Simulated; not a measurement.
End structure of H2O on the 1x1 (100) surface of fcc Cu, one in a 2x2 cell, started at the site 'bridge Cu-Cu (span 2.6 Å)':

```yaml
crystal:
  lattice:
    - [5.13360, 0.00000, 0.00000]
    - [0.00000, 5.13360, 0.00000]
    - [0.00000, 0.00000, 24.50000]
  atoms:
    - { symbol: Cu, position: [0.25000, 0.25000, 0.39086] }
    - { symbol: Cu, position: [0.25000, 0.75000, 0.39086] }
    - { symbol: Cu, position: [0.75000, 0.25000, 0.39086] }
    - { symbol: Cu, position: [0.75000, 0.75000, 0.39086] }
    - { symbol: Cu, position: [0.00000, 0.00000, 0.46272] }
    - { symbol: Cu, position: [0.00000, 0.50000, 0.46272] }
    - { symbol: Cu, position: [0.50000, 0.00000, 0.46272] }
    - { symbol: Cu, position: [0.50000, 0.50000, 0.46272] }
    - { symbol: Cu, position: [0.24933, 0.25000, 0.53724] }
    - { symbol: Cu, position: [0.24892, 0.75000, 0.53722] }
    - { symbol: Cu, position: [0.75041, 0.25000, 0.53736] }
    - { symbol: Cu, position: [0.75085, 0.75000, 0.53724] }
    - { symbol: Cu, position: [0.99991, 0.99939, 0.60968] }
    - { symbol: Cu, position: [0.99991, 0.50061, 0.60968] }
    - { symbol: Cu, position: [0.49956, 0.99899, 0.60881] }
    - { symbol: Cu, position: [0.49956, 0.50101, 0.60881] }
    - { symbol: O, position: [0.06307, 0.25000, 0.72475] }
    - { symbol: H, position: [0.17979, 0.39838, 0.72104] }
    - { symbol: H, position: [0.17979, 0.10162, 0.72104] }
```

Slab: 19 atoms, 5.3 Å thick at the start under the adsorbate (thin: gaps and levels are the slab's own); k 6x6x1, smearing 0.1 eV, dipole-corrected; 8 atoms held, the rest relaxed; start symmetry kept, larger cells not searched; no spin, no spin-orbit, no U, no dispersion correction. At the end no host atom lies within bonding distance. In PBE it is, or lies within 0.03 eV of, the lowest of the starts that converged.

A negative adsorption energy means that the adsorbate is more stable on the surface than in its reference.

Task: Give the work function of the top face at the level PBE.

Result: 4.63 eV

Task: Predict the change of the work function from PBE.

Result: 0.089 eV

Task: Estimate the change of the step from the bottom to the top vacuum level, against the clean slab that PBE returns for this input.

Result: 0.092 eV

Task: Predict the adsorption energy against H2O(g) from PBE.

Result: -0.095 eV
